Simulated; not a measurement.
Here is the system:

Host crystal: ScAl3, a metal or without a clear band gap (PBE).

End structure of H2 on the 1x1 (111) surface of ScAl3 (cut with top plane 3 Al + Sc), one in a 1x1 cell, started at the site 'top Sc':

```yaml
crystal:
  lattice:
    - [5.80708, 0.00000, 0.00000]
    - [-2.90354, 5.02908, 0.00000]
    - [0.00000, 0.00000, 26.50000]
  atoms:
    - { symbol: Al, position: [0.32929, 0.16464, 0.36051] }
    - { symbol: Al, position: [0.83536, 0.16464, 0.36051] }
    - { symbol: Al, position: [0.83536, 0.67071, 0.36051] }
    - { symbol: Sc, position: [0.33333, 0.66667, 0.36631] }
    - { symbol: Al, position: [0.67185, 0.83592, 0.45346] }
    - { symbol: Al, position: [0.16408, 0.83592, 0.45346] }
    - { symbol: Al, position: [0.16408, 0.32815, 0.45346] }
    - { symbol: Sc, position: [0.66667, 0.33333, 0.45669] }
    - { symbol: Al, position: [0.99495, 0.49721, 0.54495] }
    - { symbol: Al, position: [0.50227, 0.49721, 0.54495] }
    - { symbol: Al, position: [0.50176, 0.00352, 0.54471] }
    - { symbol: Sc, position: [0.99969, 0.99937, 0.54207] }
    - { symbol: Al, position: [0.33776, 0.16833, 0.63601] }
    - { symbol: Al, position: [0.83057, 0.16833, 0.63601] }
    - { symbol: Al, position: [0.83130, 0.66260, 0.63758] }
    - { symbol: Sc, position: [0.33316, 0.66633, 0.63147] }
    - { symbol: H, position: [0.26818, 0.67202, 0.71105] }
    - { symbol: H, position: [0.40384, 0.67202, 0.71105] }
```

Slab: 18 atoms, 7.4 Å thick at the start under the adsorbate (thin: gaps and levels are the slab's own); k 6x6x1, smearing 0.1 eV, dipole-corrected; 8 atoms held, the rest relaxed; held to the start's symmetry, so lower structures may exist; no spin, no spin-orbit, no U. At the end it is bonded to Sc. In D3-corrected PBE it is, or lies within 0.03 eV of, the lowest of the starts that converged.

A negative adsorption energy means that the adsorbate is more stable on the surface than in its reference.

Q: Predict the adsorption energy against H2(g) from PBE with D3(BJ) dispersion.

A: -0.38 eV

Q: Predict the work function of the top face from PBE with D3(BJ) dispersion.

A: 4.02 eV

Q: What change of the work function does PBE with D3(BJ) dispersion give?

A: -0.23 eV

Q: What change of the step from the bottom to the top vacuum level, against the clean slab does PBE with D3(BJ) dispersion give?

A: -0.25 eV
